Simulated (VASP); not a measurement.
## BP: energy against strain

BP (zinc blende, F-43m, 11.635 Å³/atom and stress up to 0.01 GPa in the relaxed cell, cube axes along x, y and z) under an equal strain ε along x and y, with z held. r2SCAN in VASP (plane waves, PAW), 600 eV, 12×12×12 Γ-centred mesh, Gaussian smearing 0.05 eV; ions are relaxed, or left where forces stay under 0.02 eV/Å, within the symmetry of each cell.

Here s stands for strain and y for E less E0.

```
strain (%)  E less E0 (meV/atom)
----------  --------------------
-3.00                          ?
-1.50                       7.57
-1.00                       3.37
-0.50                       0.87
0.00                        0.00
0.50                        0.73
1.00                        2.99
1.50                        6.76
```

Taking a parabola for y over the 7 complete rows: Least squares gives y = 0.001 - 0.2379·s + 3.1833·s². Residuals (row less fit): 0.050, -0.052, -0.046, -0.001, 0.052, 0.044, -0.047; standard error 0.059 (degrees of freedom: 4). Twice the quadratic coefficient over the volume, 2 × 3.1833 meV × 10⁴ × 0.1602 / 11.635 Å³, is the elastic constants 2(C11 + C12) = 877 ± 7 GPa (± standard error of the fit, which holds the terms cut off).

Question: Predict the withheld y at s = -3.00 from the fit, and compare with the calculation.

Answer: y = 0.001 - 0.2379 × (-3.0) + 3.1833 × (-3.0)² = 29.364 meV/atom. The calculation gives 30.82 meV/atom, 1.456 meV/atom above the prediction (4.7 % of the range of y in the table). The row lies outside the fitted rows, so this is an extrapolation. From the scatter of the fitted rows alone, a prediction at this place has a standard error of 0.227 meV/atom, so the miss is 6.4 times that.

A polynomial of degree 3 through the 12 other runs of the series gives 30.79 there, so most of the miss is curvature that the fit leaves out. Rows are the converged runs of the series near zero and its far end; series whose fitted rows scatter by over a few per cent of the range, as at a crossing or softening among them, aren't shown in this form, nor equations of state whose B0' disagrees with the runs' pressures. Most that stay on the fit to the last digits aren't either.
